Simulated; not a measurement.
A 54-atom cell of P on the Mo site in bcc Mo, charge 0, off equilibrium (a step of a relaxation). These are PBE, PAW (plane waves to 420 eV) values and carry that method's errors. 4×4×4 shifted k-points, no spin polarisation. The relaxation began from host sites. No random moves were made, so the site's symmetry is held.

```
54
Lattice="9.482 0.000 0.000 0.000 9.482 0.000 0.000 0.000 9.482" Properties=species:S:1:pos:R:3 pbc="T T T"
P      0.000     0.000     0.000
Mo     1.555     1.555     1.555
Mo     0.000     0.000     3.204
Mo     1.595     1.595     4.741
Mo     0.000     0.000     6.279
Mo     1.555     1.555     7.928
Mo     0.000     3.204     0.000
Mo     1.595     4.741     1.595
Mo     0.000     3.156     3.156
Mo     1.567     4.741     4.741
Mo     0.000     3.156     6.327
Mo     1.595     4.741     7.888
Mo     0.000     6.279     0.000
Mo     1.555     7.928     1.555
Mo     0.000     6.327     3.156
Mo     1.595     7.888     4.741
Mo     0.000     6.327     6.327
Mo     1.555     7.928     7.928
Mo     3.204     0.000     0.000
Mo     4.741     1.595     1.595
Mo     3.156     0.000     3.156
Mo     4.741     1.567     4.741
Mo     3.156     0.000     6.327
Mo     4.741     1.595     7.888
Mo     3.156     3.156     0.000
Mo     4.741     4.741     1.567
Mo     3.151     3.151     3.151
Mo     4.741     4.741     4.741
Mo     3.151     3.151     6.332
Mo     4.741     4.741     7.916
Mo     3.156     6.327     0.000
Mo     4.741     7.888     1.595
Mo     3.151     6.332     3.151
Mo     4.741     7.916     4.741
Mo     3.151     6.332     6.332
Mo     4.741     7.888     7.888
Mo     6.279     0.000     0.000
Mo     7.928     1.555     1.555
Mo     6.327     0.000     3.156
Mo     7.888     1.595     4.741
Mo     6.327     0.000     6.327
Mo     7.928     1.555     7.928
Mo     6.327     3.156     0.000
Mo     7.888     4.741     1.595
Mo     6.332     3.151     3.151
Mo     7.916     4.741     4.741
Mo     6.332     3.151     6.332
Mo     7.888     4.741     7.888
Mo     6.327     6.327     0.000
Mo     7.928     7.928     1.555
Mo     6.332     6.332     3.151
Mo     7.888     7.888     4.741
Mo     6.332     6.332     6.332
Mo     7.928     7.928     7.928
```

Task: Which atoms (counted from 1) feel the largest forces, and how much energy is released from this step to the end of the relaxation?

Result: 
| atom | Fx | Fy | Fz | size (eV/Å) |
|---|---|---|---|---|
| Mo2 | 0.21 | 0.21 | 0.21 | 0.37 |
| Mo6 | 0.21 | 0.21 | -0.21 | 0.37 |
| Mo14 | 0.21 | -0.21 | 0.21 | 0.37 |
| Mo18 | 0.21 | -0.21 | -0.21 | 0.37 |
| Mo50 | -0.21 | -0.21 | 0.21 | 0.37 |
| Mo54 | -0.21 | -0.21 | -0.21 | 0.37 |
| Mo42 | -0.21 | 0.21 | -0.21 | 0.37 |
| Mo38 | -0.21 | 0.21 | 0.21 | 0.37 |
From this step to the end, the energy falls by 0.097 eV. This step overshot and lies above the start: from the host sites, the whole relaxation releases only 0.026 eV.
